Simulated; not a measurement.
Effect of uniaxial strain ε_xx = −5.14 % on SiC

Take SiC in the zinc blende structure (space group F-43m, No. 216; a = 4.380 Å) as the base. Axes: x, y, z lie along the cube axes.

It is then changed as follows: the cell is compressed by 5.14 % along x with no lateral relaxation, atoms relaxed at fixed cell.

Computed with PBE, PAW, 420 eV (no spin-orbit coupling), earlier PAW set. Γ-centred 13×13×13 mesh, Fermi–Dirac width 0.05 eV.

- Shortest interatomic distance = 1.865 Å (base 1.896 Å)
- Energy relative to the base (free energy F) = +34 meV/atom
- Pressure (mean of the normal stresses, compression positive) = 12.21 GPa (base 0.00 GPa)
- Band gap = 0.79 eV (base 1.37 eV)
- Gap character = indirect, Γ → M
- Smallest direct gap = 4.53 eV (base 4.53 eV)
- Electron mass = 0.60 mₑ along k, 0.24 mₑ across (at X) (base 0.68 mₑ along k, 0.23 mₑ across (at X))
- Hole mass = 0.39 mₑ along x, 0.58 mₑ across (at Γ)
- Valence-band top at Γ (three highest levels, from the VBM) = 0.00, -0.33, -0.33 eV (base 0.00, 0.00, 0.00 eV)
- Stress (xx, yy, zz, yz, xz, xy; compression positive) = (20.22, 8.20, 8.20, 0.00, 0.00, 0.00) GPa

Effective masses come from finite differences of ±0.01 Å⁻¹. Along k means along the line from Γ to the band edge. Stability against distortions was not tested. k-point labels follow each cell's own Brillouin zone.
